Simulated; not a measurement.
## Ti under a change: strain tensor (xx, yy, zz, yz, xz, xy) = (−1.03, +1.12, −0.83, +0.18, +0.85, +0.22) %

Start from Ti in the hcp (Mg type) structure (space group P6_3/mmc, No. 194; a = 2.940 Å, c = 4.654 Å; relaxed with 0.1 eV smearing). Axes: x lies along a and z along c of the hexagonal cell.

The change: the symmetric strain tensor [-0.0103 0.0022 0.0085; 0.0022 0.0112 0.0018; 0.0085 0.0018 -0.0083], atoms relaxed at fixed cell.

Method: PBE (PAW; 420 eV plane waves; no spin-orbit coupling). k-mesh 23×23×13 (Γ-centred); smearing 0.1 eV (Fermi–Dirac).

The space group becomes P-1 (No. 2) (base: P6_3/mmc (No. 194)) and the shortest interatomic distance decreases by 0.036 Å to 2.845 Å. The energy increases by 2.2 meV/atom and the pressure goes from zero to 0.9 GPa. The band gap is still zero and the largest internal atomic displacement is 0.023 Å. The stress (xx, yy, zz, yz, xz, xy; compression positive) amounts to (1.3, -0.2, 1.5, -0.1, -0.7, -0.1) GPa.

Final structure:

```
Ti
1.0
    2.90950     0.00661     0.02499
   -1.44902     2.57113    -0.00791
    0.03956     0.00838     4.61537
Ti
2
Direct
  0.33600   0.67535   0.75000
  0.66400   0.32465   0.25000
```

Each relaxation kept the symmetry of its starting cell; stability was not tested. No spin polarisation for Ti.
